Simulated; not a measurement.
Start of a relaxation of (GaSb)4/(InAs)2 zinc blende (111) superlattice on GaSb:

```yaml
crystal:
  lattice:
    - [4.39486, 0.00000, 0.00000]
    - [-2.19743, 3.80606, 0.00000]
    - [0.00000, 0.00000, 21.46194]
  atoms:
    - { symbol: Ga, position: [0.00000, 0.00000, 0.00000] }
    - { symbol: Sb, position: [0.00000, 0.00000, 0.12534] }
    - { symbol: Ga, position: [0.33333, 0.66667, 0.16712] }
    - { symbol: Sb, position: [0.33333, 0.66667, 0.29247] }
    - { symbol: Ga, position: [0.66667, 0.33333, 0.33425] }
    - { symbol: Sb, position: [0.66667, 0.33333, 0.45959] }
    - { symbol: Ga, position: [0.00000, 0.00000, 0.50137] }
    - { symbol: Sb, position: [0.00000, 0.00000, 0.62671] }
    - { symbol: In, position: [0.33333, 0.66667, 0.66832] }
    - { symbol: As, position: [0.33333, 0.66667, 0.79264] }
    - { symbol: In, position: [0.66667, 0.33333, 0.83408] }
    - { symbol: As, position: [0.66667, 0.33333, 0.95839] }
```

The numbers are results of PBE (plane waves to 420 eV, PAW), not measurements. No spin–orbit coupling. Its k-point mesh 9×9×2, Fermi–Dirac width 0.01 eV.

Held fixed: cell quantities a, b, angles; free forces relaxed under 0.02 eV/Å.

### Question
What does it relax into, and how much energy is released?

### Answer
The energy falls by 0.194 eV, and the end has space group P3m1, which the start had and the run cannot lower.

```yaml
crystal:
  lattice:
    - [4.39486, 0.00000, 0.00000]
    - [-2.19743, 3.80606, 0.00000]
    - [0.00000, 0.00000, 21.52752]
  atoms:
    - { symbol: Ga, position: [0.00000, 0.00000, 0.99765] }
    - { symbol: Sb, position: [0.00000, 0.00000, 0.12317] }
    - { symbol: Ga, position: [0.33333, 0.66667, 0.16440] }
    - { symbol: Sb, position: [0.33333, 0.66667, 0.28945] }
    - { symbol: Ga, position: [0.66667, 0.33333, 0.33103] }
    - { symbol: Sb, position: [0.66667, 0.33333, 0.45605] }
    - { symbol: Ga, position: [0.00000, 0.00000, 0.49766] }
    - { symbol: Sb, position: [0.00000, 0.00000, 0.62205] }
    - { symbol: In, position: [0.33333, 0.66667, 0.67527] }
    - { symbol: As, position: [0.33333, 0.66667, 0.79871] }
    - { symbol: In, position: [0.66667, 0.33333, 0.84001] }
    - { symbol: As, position: [0.66667, 0.33333, 0.96482] }
```
